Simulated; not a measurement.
Related cells compared by their size of the site moment on metal.

Cell A: Cr2O3 (corundum, R-3c), 10 atoms in the cell; moments up on 2 and down on 2 atoms, k-point mesh 8×8×8 on the run's own vectors.
```xyz
10
Lattice="-2.4693 4.2770 0.0000 -4.9386 0.0000 0.0000 -2.4693 1.4257 4.6023" Properties=species:S:1:pos:R:3 pbc="T T T"
Cr    -4.9386     2.8513     4.4374
Cr    -4.9386     2.8513     0.1649
Cr    -2.4693     1.4257     2.4660
Cr    -7.4079     4.2770     2.1363
O     -4.0075     1.4257     1.1506
O     -5.8697     4.2770     3.4517
O     -6.6388     2.7578     1.1506
O     -3.2384     2.9449     3.4517
O     -4.1695     4.3705     1.1506
O     -5.7077     1.3321     3.4517
```
Directions of the spins with PBE, in the order of the atoms (0 for none): - + + - 0 0 0 0 0 0.

Cell B: Fe2O3 (corundum, R-3c), 10 atoms in the cell; moments up on 2 and down on 2 atoms, k-point mesh 8×8×8 on the run's own vectors.
```
CELL_PARAMETERS angstrom
     -2.50425     4.33748     0.00000
     -5.00849     0.00000     0.00000
     -2.50425     1.44583     4.62336
ATOMIC_POSITIONS crystal
  Fe 0.85607 0.85607 0.43179
  Fe 0.14393 0.14393 0.56821
  Fe 0.64393 0.64393 0.06821
  Fe 0.35607 0.35607 0.93179
  O  0.44029 0.05971 0.75000
  O  0.55971 0.94029 0.25000
  O  0.05971 0.75000 0.75000
  O  0.94029 0.25000 0.25000
  O  0.75000 0.44029 0.75000
  O  0.25000 0.55971 0.25000
```
Directions of the spins with PBE, in the order of the atoms (0 for none): + + - - 0 0 0 0 0 0.

Computed with an electronic-structure code (plane waves, PAW), its PAW set soft_1, cutoff 420 eV, 500 eV for r2SCAN. The structures are at rest with PBE; other levels are single points on them. HSE06 runs on coarser k-point meshes. Neutral cells; Fermi-Dirac smearing of at most 0.05 eV in the solids, energies taken to zero width. The lattices are those relaxed with PBE, so at other levels the solids can be strained, which adds to the spread. No structure search was made; lower ones may exist. The d electrons get no Hubbard U. Spin states are those reached from the starting moments, not proven ground states. A dispersion term ran beside these levels; it doesn't touch the electrons. Spin density integrated in a sphere around each atom; mean over the atoms, with the range where they differ.

### Question
Give the size of the site moment on metal (μB) at the level r2SCAN, cell by cell.

### Answer
```
cell  r2SCAN
----  ------
A       2.35
B       3.69
```

With r2SCAN the value of B exceeds that of A by 1.34 μB.

### Question
How do the other levels compare?

### Answer
```json
[
 {"cell": "A", "PBE": "2.22", "HSE06": "2.42"},
 {"cell": "B", "PBE": "3.31", "HSE06": "3.90"}
]
```

With PBE the value of B exceeds that of A by 1.09 μB. With HSE06 the value of B exceeds that of A by 1.48 μB.

The program is a quantum-chemistry and plane-wave code.
